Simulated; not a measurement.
Point defects in HgSe

Consider a 24-atom supercell of HgSe in the zinc blende structure (space group F-43m, No. 216; a = 6.133 Å) at its relaxed geometry.

One neutral defect a cell, atoms relaxed at fixed cell.

Computed with PBEsol/PAW, scalar-relativistic without spin-orbit coupling.

| change | pressure | largest displacement of a host atom from its site in the perfect cell |
|---|---|---|
| perfect supercell | 0.0 GPa | – |
| Be on a Hg site | -2.1 GPa | 0.37 Å |
| Hg on a Se site (antisite), symmetric start | 0.9 GPa | 0.50 Å |
| Os on a Se site | 0.0 GPa | 0.17 Å |

The cell is small, so the values are those of an ordered compound at a high defect concentration; dilute-limit values will differ. A case with no gap was solved on a k-mesh chosen for an insulator, which is coarse for it. Defects with a symmetric start kept the site's symmetry and may sit on a saddle; the others started slightly shaken. The final runs are not spin-polarised.
